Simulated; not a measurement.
LiCl (rock salt), cell Li32Cl32, begun in the crystal structure [in the run: it stayed crystalline; mean temperature 641 K (target 660 K)]; MD at a mean temperature of 641 K and a mean pressure of 0.0 GPa, 3.1 ps sampled (in preparation the cell's shape was held), k-points: Γ only, no spin polarisation or spin-orbit coupling.

Prepared at the same level. Nuclei are classical, so zero-point motion is missing. On the run's last frame a denser k-mesh moved the forces by 0.003 eV/Å rms, the static pressure by -0.06 GPa and the free energy by -2 meV/atom, which is about how far such values are converged. Warnings of the run: stress scf threshold loose, symmetry auto disabled.

Task: Give the coordination of Cl (bonds up to Cl-Li 3.74 Å); first peak of g(Cl-Cl) at the level the program with PBE.

Result: 
The coordination of Cl (bonds up to Cl-Li 3.74 Å) is 5.96 (6-fold 88 %, 5-fold 8 %, 7-fold 4 %) and the first peak of g(Cl-Cl) is 3.75 Å, height 3.7.
